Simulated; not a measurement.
Start of a relaxation of Hf-slab on MoSSe (a run towards one local minimum of the spacing) (MoSSe trigonal-prismatic (1H); facing atoms over hollows or bridges; layers strained to one cell):

```
CELL_PARAMETERS angstrom
      3.21714     0.00000     0.00000
     -1.60857     2.78612     0.00000
      0.00000     0.00000    31.65000
ATOMIC_POSITIONS crystal
  S  0.66667 0.33333 0.28436
  Mo 0.33333 0.66667 0.33270
  Se 0.66667 0.33333 0.38705
  Hf 0.00000 0.00000 0.47867
  Hf 0.33333 0.66667 0.55766
  Hf 0.00000 0.00000 0.63665
  Hf 0.33333 0.66667 0.71564
```

Method: PBE+D3(BJ) (plane waves to 420 eV, PAW). Spin–orbit coupling is left out; the runs are not spin-polarised. Its k-point mesh 15×15×1, Fermi–Dirac width 0.05 eV. A dipole correction is on.

Held fixed: the whole cell; x and y of atoms 6, 7 are held; free forces relaxed under 0.012 eV/Å.

Task: What does it relax into, and how much energy is released?

Result: The energy falls by 0.376 eV, and the end has space group P3m1, which the start had and the run cannot lower; the largest move of an atom within the cell is 0.485 Å (Se3).

```
CELL_PARAMETERS angstrom
      3.21714     0.00000     0.00000
     -1.60857     2.78612     0.00000
      0.00000     0.00000    31.65000
ATOMIC_POSITIONS crystal
  S  0.66667 0.33333 0.29522
  Mo 0.33333 0.66667 0.34296
  Se 0.66667 0.33333 0.40238
  Hf 0.00000 0.00000 0.47204
  Hf 0.33333 0.66667 0.54723
  Hf 0.00000 0.00000 0.62942
  Hf 0.33333 0.66667 0.70349
```
